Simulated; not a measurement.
Adsorption energy and surface dipole of O on the (0001) surface of wurtzite GaN (2x2 Ga adatom at T4; a constructed slab, bottom: 3 H on 4 bottom sites), one in a cell of 36 Å², started at the site 'over Ga at depth 1.7 Å #2', worked from the runs' numbers; total energies count from the potentials' own zero.

Host crystal: wurtzite GaN, with a band gap (PBE, scalar-relativistic without spin-orbit coupling).

These are PBE (plane waves to 420 eV, PAW) values and carry that method's errors.

Slab: 45 atoms, 13.9 Å thick at the start with caps and adatoms under the adsorbate (thin: gaps and levels are the slab's own); k 4x4x1, smearing 0.01 eV, dipole-corrected; 23 atoms held, the rest relaxed; no symmetry held; spin-polarised, no spin-orbit, no U, no dispersion correction. Its gap by band count is narrow, 0.06 eV on this mesh, and the smearing reaches across it. The starting moment vanished. At the end it is bonded to 2 Ga. In PBE it is, or lies within 0.03 eV of, the lowest of the starts that converged.

| quantity | value |
|---|---|
| slab with the adsorbate | -87752.888 eV |
| clean slab, same cell and mesh | -87184.903 eV |
| reference, ½ O2(g) | -564.968 eV |
| area of the cell | 35.88 Å² |
| change of the step from the bottom to the top vacuum level | 0.499 eV |

**Question.** What is the adsorption energy against this reference?

**Answer.** E(slab + adsorbate) − E(slab) − E(reference) = -3.02 eV, so in this state the adsorbate is more stable than in the reference, at a coverage of 2.79 a nm².

**Question.** What dipole does adsorption add to the slab along the outward normal (Helmholtz relation, ε₀ = 0.005526 e/(V·Å))?

**Answer.** p = −ε₀·A·ΔV = -0.099 e·Å = -0.47 D; its negative end points to the vacuum, which raises the vacuum level.
